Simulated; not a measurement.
SrSnO3 (I4/mcm, No. 140, 10 atoms in the cell; start mp-12867; a measured phase of this formula has another space group), treated with r²SCAN+rVV10 (PAW).

Run with plane-wave cutoff 560 eV, 8×8×8 k mesh, Fermi–Dirac smearing 0.01 eV, scalar-relativistic PAW data made under PBE.

Cell (relaxed at this level):

```cif
data_O6Sn2Sr2
_chemical_formula_sum 'Sr2 Sn2 O6'
_space_group_name_H-M_alt 'P 1'
_space_group_IT_number 1
_cell_length_a 5.72944
_cell_length_b 5.72944
_cell_length_c 5.72944
_cell_angle_alpha 120.852
_cell_angle_beta 120.852
_cell_angle_gamma 88.530
loop_
_space_group_symop_operation_xyz
  'x, y, z'
loop_
_atom_site_label
_atom_site_type_symbol
_atom_site_fract_x
_atom_site_fract_y
_atom_site_fract_z
_atom_site_occupancy
Sr1 Sr 0.75000 0.25000 0.50000 1
Sr2 Sr 0.25000 0.75000 0.50000 1
Sn1 Sn 0.00000 0.00000 0.00000 1
Sn2 Sn 0.50000 0.50000 0.00000 1
O1 O 0.30259 0.80259 0.10517 1
O2 O 0.69741 0.19741 0.89483 1
O3 O 0.80259 0.69741 0.50000 1
O4 O 0.19741 0.30259 0.50000 1
O5 O 0.25000 0.25000 0.00000 1
O6 O 0.75000 0.75000 0.00000 1
```

### Question
Give the computed band gap and smallest direct gap on the k points sampled.

### Answer

- band gap: 2.67 eV
- smallest direct gap on the k points sampled: 2.69 eV

Spin–orbit coupling is not included.

The computed numbers hold no vibrational or temperature effects.

Computing time: very roughly 50 core-seconds.

A start named mp-… is a Materials Project structure, which need not be a measured phase.

The program is a code for electronic structure.
